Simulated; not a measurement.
Starting structure for a constructed model of the (111) surface of fcc Au, a layer of Ge in place of the second plane (bottom of the slab: a bare face, its two planes held).

```xyz
6
Lattice="2.9396 0.0000 0.0000 -1.4698 2.5458 0.0000 0.0000 0.0000 28.0000" Properties=species:S:1:pos:R:3 pbc="T T T"
Au     0.0000     1.6972     8.0956
Au     1.4698     0.8486    10.4957
Au     0.0000     0.0000    12.8959
Au     0.0000     1.6972    15.2961
Ge     1.4698     0.8486    17.6003
Au     0.0000     0.0000    19.9044
```

Calculation: PBE (plane waves to 420 eV, PAW).

Slab: 6 atoms, 11.8 Å thick at the start; k 15x15x1, smearing 0.1 eV, dipole-corrected; 2 atoms held, the rest relaxed; start symmetry kept, larger cells not searched; no spin, no spin-orbit, no U. Held atoms (counted from 1): 1, 2.

Question: Which atoms move most when this structure relaxes, how far, and what energy is gained?

Answer: the energy falls by 0.044 eV. In PBE it is, or lies within 0.01 eV a 1x1 cell of, the lowest of the 2 structures of its composition computed so far; larger cells were not tried. Moves over a fifth of the largest (Å, atoms counted from 1):

```json
[
 {"atom": "Au6", "Δx": "0.00", "Δy": "0.00", "Δz": "0.34"},
 {"atom": "Ge5", "Δx": "0.00", "Δy": "0.00", "Δz": "0.15"}
]
```

Path of the relaxation:

```tsv
step	E − E_final (eV)	largest force component (eV/Å)
1	0.044	0.312
2	0.010	0.226
3	0.001	0.032
4	0.000	0.006
```
